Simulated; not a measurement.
Partial pair distribution functions of a relaxed model of amorphous In20Sn2O34H2, broadened by 0.06 Å; density 6.34 g/cm³. Calculation: PBE, scalar-relativistic without spin-orbit coupling (plane waves to 420 eV, PAW). The usual formal charges leave 2 electrons over, so the level spacing at the Fermi energy parts defect or band states and needn't be the band gap.

The cell was made by melting and quenching with the CHGNet potential and then relaxed with DFT. O atoms were pushed apart under 1.9 Å during the dynamics, to hinder bonds among them. The hot cell started wider than the set density and was brought back towards it in steps. It is the lowest in DFT energy of 2 quenches. It is a model cell: composition and starting density were chosen by hand, and all elements were melted together. No dispersion term was used. Its density started from a set value of 6.58 and ended at 6.34 g/cm³. The simulated quench (nominally 530 K/ps over its main leg) is rapid and tends to freeze in more defects than a deposited or slowly cooled glass has. Values belong to this one cell and scatter from quench to quench. Volume and shape were free in the relaxation. On a 2×2×2 Γ-centred mesh force components of up to 0.14 eV/Å stay, since the relaxation ran on the zone centre alone.

```tsv
r (Å)	g In-O	g Sn-O	g In-In	g O-O
1.80	0.00	0.01	0.00	0.00
1.90	0.06	0.54	0.00	0.00
2.00	1.37	5.65	0.00	0.00
2.10	5.89	9.59	0.00	0.00
2.20	7.62	7.88	0.00	0.00
2.30	3.77	1.53	0.00	0.00
2.40	1.07	0.02	0.00	0.00
2.50	0.56	0.00	0.00	0.02
2.60	0.22	0.00	0.00	0.32
2.70	0.16	0.01	0.00	1.44
2.80	0.08	0.34	0.00	2.73
2.90	0.07	0.70	0.00	2.27
3.00	0.17	0.09	0.00	1.90
3.10	0.30	0.00	0.14	2.01
3.20	0.29	0.16	1.05	2.08
3.30	0.60	0.58	2.26	2.01
3.40	0.44	0.13	2.93	1.34
3.50	0.49	0.00	3.78	1.30
3.60	0.71	0.08	3.83	1.54
3.70	0.70	0.47	2.71	1.01
3.80	0.84	0.70	1.82	0.64
3.90	0.90	1.51	1.30	0.60
4.00	0.96	1.44	1.58	0.52
4.10	1.00	1.17	0.78	0.67
4.20	1.05	1.18	0.38	1.02
4.30	1.09	1.19	0.52	1.04
4.40	1.26	0.91	0.81	0.57
4.50	1.50	1.32	0.33	0.57
4.60	1.33	2.07	0.08	0.56
```

Within 2.76 Å each In has 5.35 O neighbours on average.
